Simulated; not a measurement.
Data:

```
CELL_PARAMETERS angstrom
      3.13883     0.00000     0.00000
     -1.56942     2.71831     0.00000
      0.00000     0.00000     5.06868
ATOMIC_POSITIONS crystal
  Zn 0.66667 0.33333 0.50081
  Zn 0.33333 0.66667 0.00081
  O  0.66667 0.33333 0.87950
  O  0.33333 0.66667 0.37950
```

Level of theory: PBEsol, rigid bands (plane waves, PAW, scalar-relativistic). Condition of this run: hydrostatic pressure 15 GPa (the target of the relaxation). Geometry: cell and atoms relaxed with PBEsol, then loaded as said.

**Question.** What conductivity effective mass do dilute electrons have at 300 K?

**Answer.** 0.175 mₑ.

**Question.** Predict the hole conductivity mass (n e² τ/σ) at 300 K, by direction if it differs.

**Answer.** 1.51 (x), 1.51 (y), 2.5 (z) mₑ.

**Question.** And the band gap?

**Answer.** 0.82 eV at this level; semilocal functionals usually fall short of the measured gap.

Rigid bands, one relaxation time for all states, no polarons. Spin-orbit coupling is left out; where it splits the top of the valence band it changes the hole mass and lowers the gap by about a third of the splitting.
